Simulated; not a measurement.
An input (HSE06, PAW, cutoff 420 eV, scalar-relativistic without spin-orbit coupling, earlier PAW set):

Input:
```yaml
crystal:
  lattice:
    - [3.9749838804, 0, 0]
    - [0, 4.0318261499, 0]
    - [0, 0, 4.1102112401]
  atoms:
    - { symbol: Nb, position: [0.5, 0.5, 0.4520605746] }
    - { symbol: K, position: [0, 0, 0.9352783148] }
    - { symbol: O, position: [0.5, 0.5, 0.9003358403] }
    - { symbol: O, position: [0.5, 0, 0.412118312] }
    - { symbol: O, position: [0, 0.5, 0.4062069582] }
basis: { ecutwfc: 420, ecutrho_ratio: 4, xc_grid: 2, fft_grid_basis: typed }
kpoints: { mp_grid: { grid: [6, 6, 6] } }
hamiltonian:
  xc: hse06
  dispersion: none
  pseudopotentials: { paw: { folder: ./paw }, kind: paw }
scf: { occupations: { method: fermi_dirac, width: 0.01 } }
output: { eigenvalues: true, eigenstates: { kpoints: [[0.5, 0.5, 0.5], [0, 0, 0], [0, 0, 0.5], [0.5, 0, 0]] } }
```

Problem. Which symmetry and how many k-points will the program report, and about how many plane waves at Γ?

Solution. Space group Pmm2 (ITA 25) with 4 operations, k-points 64 of 216, and 1309 plane waves at Γ.

Single points use the geometry relaxed with r2SCAN. The hybrid gap comes from the SCF mesh plus the semilocal run's edge points and a few special points and is an upper bound. The cells carry an imposed strain or load. Stability against distortions was not tested. The cell was made from KNbO$_{3}$ (space group P4mm, No. 99) by this change: uniaxial strain ε_yy = +1.43 %. This is not the structure that KNbO3 has at room temperature and ambient pressure.
